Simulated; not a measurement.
Start of a relaxation of Ag(Ga,In)S2 alloy cell Ag4GaIn3S8 (chalcopyrite start), prepared with a machine-learned potential:

```xyz
16
Lattice="5.8883 0.0000 0.0000 0.0000 5.8883 0.0000 0.0000 0.0000 11.2836" Properties=species:S:1:pos:R:3 pbc="T T T"
Ag     0.0000     0.0000     0.0000
Ag     2.9441     2.9441     5.6418
Ag     0.0000     2.9441     2.7357
Ag     2.9441     0.0000     8.5479
In     0.0000     0.0000     5.6418
Ga     2.9441     2.9441     0.0000
In     2.9441     0.0000     2.7133
In     0.0000     2.9441     8.5703
S      1.4370     1.4745     7.1037
S      4.3023     4.3209     1.2688
S      4.3209     1.5859    10.0148
S      1.4745     4.4513     4.1799
S      1.5859     1.5673     1.2688
S      4.4513     4.4138     7.1037
S      4.4138     1.4370     4.1799
S      1.5673     4.3023    10.0148
```

Calculation: PBE (plane waves to 420 eV, PAW). Scalar-relativistic, without spin–orbit coupling. Its k-point mesh 4×4×2, Fermi–Dirac width 0.01 eV.

Held fixed: nothing of the cell; free forces relaxed under 0.03 eV/Å.

Question: What does it relax into, and how much energy is released?

Answer: The energy falls by 0.027 eV, and the end has space group P-4, which the start had and the run cannot lower.

```xyz
16
Lattice="5.8828 0.0000 0.0000 0.0000 5.8828 0.0000 0.0000 0.0000 11.3042" Properties=species:S:1:pos:R:3 pbc="T T T"
Ag     0.0000     0.0000     0.0000
Ag     2.9414     2.9414     5.6521
Ag     0.0000     2.9414     2.7517
Ag     2.9414     0.0000     8.5525
In     0.0000     0.0000     5.6521
Ga     2.9414     2.9414     0.0000
In     2.9414     0.0000     2.7396
In     0.0000     2.9414     8.5646
S      1.4119     1.4678     7.1076
S      4.2814     4.3256     1.2988
S      4.3256     1.6014    10.0054
S      1.4678     4.4709     4.1966
S      1.6014     1.5572     1.2988
S      4.4709     4.4150     7.1076
S      4.4150     1.4119     4.1966
S      1.5572     4.2814    10.0054
```
